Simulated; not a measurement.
## PBE against r2SCAN: NiGe, strain tensor (xx, yy, zz, yz, xz, xy) = (+0.81, +1.11, +1.00, −0.90, −0.52, +1.14) %

Start from NiGe (space group Pnma, No. 62; a = 5.407 Å, b = 3.473 Å, c = 5.847 Å; non-magnetic). Axes: x, y, z lie along a, b, c of the conventional cell.

(Cell as relaxed with PBE.)

Levels (PAW): PBE (420 eV, no spin-orbit coupling); r2SCAN (500 eV, spin-orbit coupling left out).

Each level relaxes its own structure.

```tsv
base	PBE	r2SCAN
volume per atom	13.73 Å³	13.29 Å³
band gap	zero	zero
```

Now apply this change: strain tensor (xx, yy, zz, yz, xz, xy) = (+0.81, +1.11, +1.00, −0.90, −0.52, +1.14) %, atoms relaxed at fixed cell.

| quantity | PBE | r2SCAN |
|---|---|---|
| pressure (mean of the normal stresses, compression positive) | -3.5 GPa | … |
| energy relative to the base (free energy F) | +8.0 meV/atom | … |
| shortest interatomic distance | 4.463 bohr | … |
| band gap | zero | … |

**Question.** Predict the r2SCAN column.

**Answer.** 
- pressure (mean of the normal stresses, compression positive), r2SCAN: -3.9 GPa
- energy relative to the base (free energy F), r2SCAN: +8.7 meV/atom
- shortest interatomic distance, r2SCAN: 4.407 bohr
- band gap, r2SCAN: zero

PBE's pressure lies 0.4 GPa above r2SCAN's; PBE's energy relative to the base lies 0.6 meV/atom below r2SCAN's; PBE's shortest interatomic distance lies 0.056 bohr above r2SCAN's (1.3 %); the two agree on the band gap. Neither level is exact; r2SCAN is the comparison here, not a measurement.

Without a gap, meshes like the base's 9×13×8 leave anisotropic stresses uncertain by several tenths of a GPa, and small strain energies with them. No phonon test of stability was made. Starting moments died away, wholly or in part, for the base; another magnetic solution may exist. The final runs are not spin-polarised.
